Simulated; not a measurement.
AlN (zinc blende; a metastable form), crystal, target 2340 K and zero pressure, in several runs:
- A: PBE (plane waves, PAW), 64 atoms, 2.3 ps, cutoff 420 eV, k-points: Γ only, no spin polarisation or spin-orbit coupling
- B: r2SCAN (plane waves, PAW), 64 atoms, 1.1 ps, cutoff 500 eV, k-points: Γ only, no spin polarisation or spin-orbit coupling [in the run: under uneven stress (diagonal components 1.3 GPa apart)]
Coordination counts bonds to each run's first minimum. On one frame of each DFT run, denser k-meshes moved the pressure by 0.20 to 0.24 GPa and the forces by up to 0.03 eV/Å rms.

| quantity | A | B |
|---|---|---|
| mean temperature | 2425 ± 4 K | 2298 ± 4 K |
| mean pressure | 0.06 ± 0.15 GPa | -1.35 ± 0.07 GPa |
| volume per atom | ? | 11.0 Å³ |
| density | ? | 3.10 g/cm³ |
| first peak of g(Al-Al) | ? | 3.14 Å, height 5.1 |
| first peak of g(Al-N) | ? | 1.89 Å, height 6.2 |
| first peak of g(N-N) | ? | 3.13 Å, height 4.9 |
| coordination of Al | ? | 4.00 (4-fold 100 %) |
| coordination of N | ? | 4.00 (4-fold 100 %) |
| Al-N-Al angle | ? | mean 109°, spread 8°, most frequent near 110° |
| N-Al-N angle | ? | mean 109°, spread 8°, most frequent near 110° |
| mean vibrational (phonon) frequency | ? | 15.0 THz |
| Kohn-Sham gap at the supercell's Γ point, along the run | ? | mean 2.67 eV, spread 0.21, from 2.00 to 3.14 eV |

### Question
Complete the blanks.

### Answer

- volume per atom, A: 11.2 Å³
- density, A: 3.03 g/cm³
- first peak of g(Al-Al), A: 3.15 Å, height 4.7
- first peak of g(Al-N), A: 1.90 Å, height 5.6
- first peak of g(N-N), A: 3.15 Å, height 4.6
- coordination of Al, A: 4.00 (4-fold 100 %)
- coordination of N, A: 4.00 (4-fold 100 %)
- Al-N-Al angle, A: mean 109°, spread 8°, most frequent near 110°
- N-Al-N angle, A: mean 109°, spread 8°, most frequent near 110°
- mean vibrational (phonon) frequency, A: 14.6 THz
- Kohn-Sham gap at the supercell's Γ point, along the run, A: mean 1.92 eV, spread 0.26, from 1.02 to 2.46 eV
